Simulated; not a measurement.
Defect migration in tetragonal SrTiO3: interstitial Al, charge state +3. Computed with PBE, PAW (plane waves to 420 eV).

Cell of 80 host sites held at the relaxed PBE lattice; one k-point at (0.250, 0.250, 0.250); Fermi-Dirac width 0.01 eV, spin-restricted; finite-size errors left in. Energies are static. The charge state is imposed; whether it is stable for some Fermi level was not computed. Sites that were not tried may lie lower.

Barriers: single points on a 2×2×2 k-point mesh shifted by half a step at the bands' geometries.

Relaxed starting cell (atoms counted from 1):

```xyz
81
Lattice="11.1106 0.0000 0.0000 0.0000 11.1106 0.0000 0.0000 0.0000 7.8936" Properties=species:S:1:pos:R:3 pbc="T T T"
Sr     2.8154     0.0278     1.9571
Sr     3.2607     5.0754     1.6241
Sr     8.3513     0.0005     1.9963
Sr     8.3157     5.5386     1.9586
Sr     0.1055     2.7635     1.9491
Sr    -0.1527     8.4833     2.0106
Sr     5.6585     2.6884     1.9379
Sr     5.5815     8.2576     1.9386
Ti     0.0291    -0.0107     0.0843
Ti     0.1469     5.6220     0.0804
Ti     5.6291    -0.0069     0.0700
Ti     5.6733     5.5361    -0.1077
Ti     2.8213     2.6690    -0.1124
Ti     2.7860     8.2672     0.1083
Ti     8.4529     2.8145     0.0946
Ti     8.3625     8.3275     0.0830
O      2.8076     2.6851     1.9314
O      2.3563     7.9028     1.9593
O      8.1943     2.6703     1.9541
O      8.2702     8.3059     1.9635
O      0.0109     0.0747     1.9586
O      0.3885     5.9638     1.9666
O      5.6170     0.1270     1.9562
O      5.6477     5.5499     1.9365
O      1.4231     4.1675     0.0245
O      1.3182     9.6758     0.0244
O      6.9830     4.1642    -0.0895
O      6.8646     9.6592    -0.0109
O      1.3914     1.3667    -0.0731
O      1.3814     6.9017    -0.4073
O      6.9197     1.3394    -0.1465
O      6.9575     6.9152    -0.0792
O      4.2911     4.0137    -0.1027
O      4.0700     9.6185     0.2904
O      9.7463     4.1817     0.2648
O      9.6436     9.7727     0.0450
O      4.1185     1.2963    -0.1052
O      4.1381     6.8674     0.0056
O      9.7300     1.4132    -0.0366
O      9.7292     6.9659     0.0089
Sr     0.0099     2.7166     5.9988
Sr    -0.1071     8.4318     6.0625
Sr     5.5970     2.7458     5.9596
Sr     5.5919     8.3304     6.0181
Sr     2.7639     0.0148     6.0082
Sr     2.8373     5.4974     5.9218
Sr     8.3514    -0.0102     5.9934
Sr     8.3127     5.5591     6.0219
Ti     2.8388     2.6733     3.9075
Ti     2.8269     8.5569     4.1440
Ti     8.3621     2.7077     4.0206
Ti     8.2411     8.2984     4.0243
Ti    -0.0271    -0.0061     4.0208
Ti    -0.2417     5.4989     4.1451
Ti     5.6173    -0.0292     4.0162
Ti     5.6218     5.4396     3.9057
O     -0.0119    -0.0119     5.8978
O     -0.2196     5.3055     5.9332
O      5.4306    -0.1663     5.8797
O      5.4933     5.5868     5.8615
O      2.7415     2.8535     5.8672
O      2.9824     8.5311     5.9384
O      8.4661     2.8956     5.8804
O      8.3302     8.3688     5.8963
O      4.0007     1.2482     3.9763
O      3.5747     6.7227     3.7755
O      9.5854     1.2872     3.9451
O      9.4556     6.7582     3.9276
O      4.3410     4.0148     3.8536
O      4.3081     9.5573     3.7161
O      9.8637     4.0284     3.6927
O      9.8305     9.6527     3.9173
O      1.2256     1.6626     3.9648
O      0.9785     7.3356     4.2730
O      6.8116     1.5165     4.0724
O      6.6901     7.1446     3.9752
O      1.6044     4.7424     3.7646
O      1.5801     9.9794     3.9019
O      7.0867     4.3378     3.9580
O      7.0639     9.8772     3.9226
Al     1.8333     6.4813     3.0613
```
Cell charge +3.

End state 1 differs by these moves (Å; atoms that move under 0.15 Å are left out):

```
atom  element     Δx     Δy     Δz
----  -------  -----  -----  -----
2          Sr  -0.16   0.31   0.32
6          Sr  -0.27   0.39  -0.29
9          Ti  -0.02   0.12  -0.14
12         Ti  -0.07   0.04   0.15
13         Ti  -0.03   0.13   0.16
16         Ti  -0.08   0.05  -0.21
17          O  -0.13   0.09   0.01
18          O  -0.16   0.03   0.04
22          O   0.14  -0.43  -0.01
23          O   0.15  -0.17  -0.01
25          O   0.00  -0.08  -0.21
28          O   0.00  -0.05  -0.18
33          O  -0.07   0.07   0.13
37          O   0.03  -0.01   0.18
40          O   0.08  -0.01   0.15
42         Sr   0.10  -0.11  -0.19
50         Ti   0.12  -0.21  -0.06
52         Ti   0.03   0.15  -0.13
54         Ti   0.17  -0.26   0.05
58          O  -0.12   0.09   0.03
61          O   0.21  -0.18   0.02
64          O   0.18  -0.19  -0.03
65          O   0.27   0.18  -0.18
66          O   0.77   0.36   0.05
67          O   0.23   0.21  -0.04
68          O   0.90   0.33  -0.38
69          O  -0.27   0.20   0.05
70          O  -0.27   0.22  -0.03
71          O  -0.30   0.26   0.03
72          O  -0.26   0.18  -0.05
73          O   0.30  -0.47   0.02
74          O   0.70  -0.71   0.04
75          O   0.22  -0.27   0.01
76          O   0.49  -0.39  -0.02
77          O  -0.39  -0.84   0.36
78          O  -0.36  -0.47   0.01
79          O  -0.27  -0.32   0.04
80          O  -0.24  -0.34   0.13
81         Al  -0.91   0.55  -0.23
```

Problem. Estimate the forward and backward barriers to end state 1 that PBE, PAW returns for this input.

Solution. forward 1.04 eV, backward 0.86 eV; at the saddle point atom 81 has neighbours 2 O at 1.68, O at 1.69 Å. The saddle point's order was not checked.
